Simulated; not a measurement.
A periodic model of amorphous Si₂₄O₄₈H₂:

```
CELL_PARAMETERS angstrom
     10.31783     0.00000     0.00000
      0.00000    10.31783     0.00000
      0.00000     0.00000    10.31783
ATOMIC_POSITIONS crystal
  Si 0.19322 0.72423 0.73058
  Si 0.14782 0.04802 0.01029
  Si 0.83576 0.31599 0.41108
  Si 0.54642 0.64703 0.89267
  Si 0.25244 0.26118 0.42766
  Si 0.29674 0.77152 0.99261
  Si 0.02948 0.24964 0.62057
  Si 0.13747 0.99206 0.63128
  Si 0.63007 0.13135 0.79781
  Si 0.21589 0.73592 0.27671
  Si 0.34148 0.13432 0.81684
  Si 0.99153 0.52110 0.75659
  Si 0.86233 0.10998 0.99921
  Si 0.73350 0.69669 0.64245
  Si 0.11448 0.02564 0.29927
  Si 0.62639 0.61177 0.40668
  Si 0.74692 0.63690 0.12838
  Si 0.82020 0.06986 0.29119
  Si 0.53475 0.36950 0.47313
  Si 0.07268 0.46391 0.28943
  Si 0.40875 0.79286 0.51535
  Si 0.49322 0.37920 0.76452
  Si 0.64801 0.96813 0.53648
  Si 0.92552 0.41841 0.04117
  O  0.88823 0.26753 0.01034
  O  0.91813 0.22854 0.51132
  O  0.36631 0.28607 0.77208
  O  0.80698 0.49099 0.11686
  O  0.81110 0.22766 0.28265
  O  0.27787 0.03425 0.71385
  O  0.62237 0.29127 0.79851
  O  0.68839 0.32514 0.47274
  O  0.68774 0.66864 0.27389
  O  0.74051 0.59354 0.52106
  O  0.63253 0.63714 0.02196
  O  0.12685 0.09627 0.15788
  O  0.08936 0.84310 0.71435
  O  0.65510 0.08067 0.64802
  O  0.44401 0.76227 0.93123
  O  0.11781 0.61532 0.31020
  O  0.73822 0.84602 0.59265
  O  0.14020 0.87256 0.27388
  O  0.97099 0.37983 0.69544
  O  0.93423 0.43740 0.36997
  O  0.41248 0.27323 0.43922
  O  0.96218 0.02667 0.34388
  O  0.74938 0.08540 0.89076
  O  0.17356 0.28731 0.56326
  O  0.28734 0.70699 0.13701
  O  0.48073 0.50614 0.85913
  O  0.32596 0.74906 0.64495
  O  0.49170 0.93047 0.52145
  O  0.24060 0.15369 0.93851
  O  0.21523 0.69217 0.88390
  O  0.32555 0.75923 0.38727
  O  0.23359 0.91502 0.00114
  O  0.50671 0.43126 0.61594
  O  0.99736 0.03707 0.95636
  O  0.53326 0.69718 0.49960
  O  0.70999 0.01092 0.39374
  O  0.48930 0.07909 0.85170
  O  0.80845 0.03459 0.13402
  O  0.85975 0.74242 0.09695
  O  0.22076 0.11421 0.37863
  O  0.53999 0.48608 0.36564
  O  0.19486 0.37237 0.33083
  O  0.63726 0.68221 0.76543
  O  0.12034 0.58530 0.69325
  O  0.96012 0.50405 0.90909
  O  0.03983 0.11498 0.69965
  O  0.88759 0.65932 0.71070
  O  0.05063 0.43004 0.13615
  H  0.94848 0.73766 0.70830
  H  0.84107 0.83430 0.10858
```

Methods: PBE, scalar-relativistic without spin-orbit coupling; r2SCAN, scalar-relativistic without spin-orbit coupling; HSE06, scalar-relativistic without spin-orbit coupling. Neutral PBE cell, which sets geometry, pressure and energy: sampling: a 2×2×2 Γ-centred mesh; Fermi-Dirac width 0.02 eV; no spin polarisation. The usual formal charges leave 2 electrons over, so the level spacing at the Fermi energy parts defect or band states and needn't be the band gap. Exact exchange is cut at the faces of this 10 Å cell, which leaves hybrid gaps a finite-size error.

Preparation: random packing, a CHGNet melt and quench, and a DFT relaxation. O atoms were pushed apart during the dynamics, to hinder bonds among them. The hot cell started wider than the set density and was brought back towards it in steps. It is the lowest in DFT energy of 2 quenches. It is a model cell: composition and starting density were chosen by hand, and all elements were melted together. No dispersion term was used. The simulated quench is rapid and tends to freeze in more defects than a deposited or slowly cooled glass has. One small periodic cell is one sample of the glass; other quenches scatter about these values. The volume was held where the preparation left it.

Problem. Give the pressure, the energy against reference phases and the spacing of the highest filled and lowest empty levels.

Solution. 
```json
{
  "Pressure on a 2×2×2 Γ-centred mesh": "-1.64 GPa",
  "Largest force and stress component on that mesh (the relaxation ran on the zone centre alone)": "0.22 eV/Å and 3.2 GPa",
  "Energy relative to alpha cristobalite + H2 gas (lowest mix at this level among the phases computed, not always the ambient ones)": "0.151 eV/atom",
  "Level spacing at the Fermi energy on a 2×2×2 Γ-centred mesh (PBE)": "1.85 eV",
  "Level spacing at the Fermi energy at the zone centre (PBE)": "2.01 eV",
  "Level spacing at the Fermi energy at the zone centre (r2SCAN)": "2.35 eV",
  "Level spacing at the Fermi energy at the zone centre (HSE06)": "3.01 eV",
  "Distance between the nearest levels spread over more than a fifth of the atoms or a third of the atoms of their main element (six at least) (PBE, zone centre)": "5.24 eV"
}
```

Problem. At PBE and the zone centre, how localised are the states just below and above the Fermi level (participation number: the atoms over which a state spreads)?

Solution. The highest filled state is spread over 3.5 atoms' worth, largest on Si8, with weights by element (charge in smoothed Voronoi cells) Si 0.57, O 0.42, H 0.01. The lowest empty state is spread over 54.7 atoms' worth, largest on Si12, with weights by element (charge in smoothed Voronoi cells) O 0.63, Si 0.34, H 0.04.

At PBE the levels at the filled edge of the gap are localised (band-tail or defect states), and the nearest spread-out levels lie 5.2 eV apart at the zone centre.

Neighbours within Si-Si 2.60 Å, Si-O 2.00 Å, Si-H 1.70 Å, O-O 1.58 Å, O-H 1.16 Å, H-H 0.90 Å count as bonded. Two cations that share two anions don't count as bonded, nor two that share one unless they lie closer than Si-Si 2.38 Å.

Added carriers, by PBE, scalar-relativistic without spin-orbit coupling on the zone centre alone. Charged cells keep the cell fixed and stand in a uniform background, with no image correction, at a width of 0.01 eV; where the count is odd the moment is locked at 1 μB, unless the neutral cell bore moments. Each starts from the undistorted neutral geometry alone. PBE's self-interaction favours spread-out carriers, so it can miss traps that a hybrid finds.

Problem. What happens at PBE when the cell takes an extra electron and the atoms relax?

Solution. Relaxation lowers the charged cell by 1.68 eV. The largest moves are O43 1.20 Å, O70 1.03 Å, Si8 0.76 Å, Si12 0.64 Å. The level that holds the added charge spreads over 3.1 atoms' worth, most on Si12 (weight 0.54): a localised (trapped) carrier, which neighbours of that atom can share. Bonds broken: Si12-O71. Made neutral again at that geometry, the cell lies +1.60 eV from the neutral start (a closed shell was imposed there, with levels 0.32 eV apart, so this is an upper bound).

Problem. What happens at PBE when the cell takes a hole and the atoms relax?

Solution. Relaxation lowers the charged cell by 1.06 eV. The largest moves are O35 0.47 Å, Si8 0.35 Å, H73 0.34 Å, O63 0.34 Å. The level that was emptied spreads over 5.1 atoms' worth, most on Si8 (weight 0.41): a localised (trapped) carrier, which neighbours of that atom can share. No bond crosses its cut-off with a change of over 0.15 Å. Made neutral again at that geometry, the cell lies +0.75 eV from the neutral start.

A PBE run started with 1 μB on atoms that lack a bond or may hold spare charge lost its moments; other starts weren't tried.
